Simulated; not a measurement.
A working input for ZnS (P6_3mc, 8 atoms in the cell) (DFT, PBE, plane waves, PAW files):

Input:
```yaml
crystal:
  lattice:
    - [3.79980900, 0.00000000, 0.00000000]
    - [-1.89990400, 3.29073000, 0.00000000]
    - [0.00000000, 0.00000000, 12.42271400]
  atoms:
    - { symbol: Zn, position: [0.66666700, 0.33333300, 0.74993000] }
    - { symbol: Zn, position: [0.33333300, 0.66666700, 0.24993000] }
    - { symbol: Zn, position: [0.00000000, 0.00000000, 0.50000000] }
    - { symbol: Zn, position: [0.00000000, 0.00000000, 0.00000000] }
    - { symbol: S, position: [0.66666700, 0.33333300, 0.93773000] }
    - { symbol: S, position: [0.33333300, 0.66666700, 0.43773000] }
    - { symbol: S, position: [0.00000000, 0.00000000, 0.68734000] }
    - { symbol: S, position: [0.00000000, 0.00000000, 0.18734000] }
kpoints:
  mp_grid: { grid: [5, 5, 2] }
hamiltonian:
  xc: pbe
  pseudopotentials: { paw: { folder: ./paw }, kind: paw }
scf:
  occupations: { method: gaussian, width: 0.05 }
output:
  forces: true
  eigenvalues: true
  stress: true
```

The run converged in 10 iterations: free energy E − TS (on the zero of these files) -16890.8571 eV; top of the valence band (on the code's own zero) 5.99 eV; gap on the k-point mesh 2.21 eV; pressure 2.93 GPa; largest force (vector length) 0.018 eV/Å. Each of these slips is then made, one at a time:

(1)
```diff
-  occupations: { method: gaussian, width: 0.05 }
+  occupations: { method: gaussian, width: 0.68 }
```

(2)
```diff
+  max_iter: 40
+  convergence: { dr2_threshold: 1.0e-22 eV }
```

Task: Predict the outcome of each change.

Result: 
(1) A smearing width that is far too large. The run converged in 10 iterations, and against the sound input the free energy hardly moves (within 1 meV/atom), the pressure stays at 2.93 GPa and the largest force stays at 0.018 eV/Å.

(2) A threshold far tighter than needed, beside a limit on iterations. The run converged in 26 iterations, and against the sound input the free energy hardly moves (within 1 meV/atom), the pressure stays at 2.93 GPa, the largest force stays at 0.018 eV/Å and the gap on the mesh stays at 2.213 eV. It cost iterations: the sound input took 10.

The starting cell comes from a database of computed structures (which also holds hypothetical and non-ambient phases and stackings), without a prior relaxation at this level. Its lattice was rescaled by a random factor within 2.5 % of one. The program's pressure includes its estimate of the finite-basis (Pulay) stress.

Left out of this page: 3 runs of the series outside the window shown, repeating another row's setting, or not comparable; 1 run of the series held back from this collection; 1 run of the series stopped by limits of time or memory.
